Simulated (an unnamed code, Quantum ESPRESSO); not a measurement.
An unnamed-code input for a self-consistent single point of Cs₂O₂ (Cmcm, 4 atoms in the cell) (DFT, LDA (PW92), plane waves, PAW files made with PBE):

Unnamed-code input:
```yaml
crystal:
  lattice:
    - [2.00774700, -6.13233800, 0.00000000]
    - [2.00774700, 6.13233800, 0.00000000]
    - [0.00000000, 0.00000000, 4.38474900]
  atoms:
    - { symbol: Cs, position: [0.62506000, 0.37494000, 0.75000000] }
    - { symbol: Cs, position: [0.37494000, 0.62506000, 0.25000000] }
    - { symbol: O, position: [0.88318000, 0.11682000, 0.75000000] }
    - { symbol: O, position: [0.11682000, 0.88318000, 0.25000000] }
kpoints:
  mp_grid:
    grid: [7, 7, 6]
hamiltonian:
  xc: lda
  pseudopotentials:
    paw: { folder: ./paw }
    kind: paw
scf:
  occupations:
    method: fermi_dirac
    width: 0.1
output:
  forces: true
  eigenvalues: true
  stress: true
```

Problem. Give the Quantum ESPRESSO input for the same structure, mesh, smearing and functional.

Solution. This is the input that was run; spellings and numerical settings could be chosen otherwise.

```fortran
&CONTROL
    calculation = 'scf'
    prefix = 'Cs2O2'
    outdir = './work'
    pseudo_dir = './'
    tprnfor = .true.
    tstress = .true.
/
&SYSTEM
    ibrav = 0
    nat = 4
    ntyp = 2
    ecutwfc = 40
    ecutrho = 200
    occupations = 'smearing'
    smearing = 'fermi-dirac'
    degauss = 0.0073499
/
&ELECTRONS
    conv_thr = 1.0d-9
    mixing_beta = 0.5
/
ATOMIC_SPECIES
Cs   132.9055  cs_lda_v1.uspp.F.UPF
O     15.9990  o_lda_v1.2.uspp.F.UPF
CELL_PARAMETERS {bohr}
   3.794091958   -11.588439324     0.000000000
   3.794091958    11.588439324     0.000000000
   0.000000000     0.000000000     8.285974735
ATOMIC_POSITIONS {angstrom}
Cs    2.007747000   -1.533820381    3.288561750
Cs    2.007747000    1.533820381    1.096187250
O     2.007747000   -4.699578550    3.288561750
O     2.007747000    4.699578550    1.096187250
K_POINTS {automatic}
7 7 6  0 0 0
```

Basis settings and potentials, where a program has them, do not carry over. This input uses DFT, LDA (PZ), plane waves, GBRV 1.5 ultrasoft (LDA) pseudopotentials. LDA parametrisations can differ slightly between programs.

The starting cell comes from a database of computed structures (which also holds hypothetical and non-ambient phases and stackings), without a prior relaxation at this level. Its lattice was rescaled by a random factor within 2.5 % of one. For this run, on top of that: lattice scaled by 0.98.
